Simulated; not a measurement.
Start of a relaxation of (GaN)1/(ZnO)5 wurtzite (0001) superlattice on GaN:

```
CELL_PARAMETERS angstrom
      3.21814     0.00000     0.00000
     -1.60907     2.78699     0.00000
      0.00000     0.00000    16.10409
ATOMIC_POSITIONS crystal
  Ga 0.33333 0.66667 0.00000
  N  0.33333 0.66667 0.12243
  Zn 0.66667 0.33333 0.16338
  O  0.66667 0.33333 0.28929
  Zn 0.33333 0.66667 0.33082
  O  0.33333 0.66667 0.45673
  Zn 0.66667 0.33333 0.49826
  O  0.66667 0.33333 0.62417
  Zn 0.33333 0.66667 0.66570
  O  0.33333 0.66667 0.79161
  Zn 0.66667 0.33333 0.83314
  O  0.66667 0.33333 0.95905
```

The numbers are results of PBE (plane waves to 420 eV, PAW), not measurements. No spin–orbit coupling. Its k-point mesh 9×9×2, Fermi–Dirac width 0.01 eV.

Held fixed: cell quantities a, b, angles; free forces relaxed under 0.02 eV/Å.

**Question.** What does it relax into, and how much energy is released?

**Answer.** The energy falls by 0.329 eV, and the end has space group P3m1, which the start had and the run cannot lower.

```
CELL_PARAMETERS angstrom
      3.21814     0.00000     0.00000
     -1.60907     2.78699     0.00000
      0.00000     0.00000    16.17804
ATOMIC_POSITIONS crystal
  Ga 0.33333 0.66667 0.00919
  N  0.33333 0.66667 0.12245
  Zn 0.66667 0.33333 0.16562
  O  0.66667 0.33333 0.29122
  Zn 0.33333 0.66667 0.33147
  O  0.33333 0.66667 0.45713
  Zn 0.66667 0.33333 0.49711
  O  0.66667 0.33333 0.62319
  Zn 0.33333 0.66667 0.66256
  O  0.33333 0.66667 0.78970
  Zn 0.66667 0.33333 0.82748
  O  0.66667 0.33333 0.95746
```
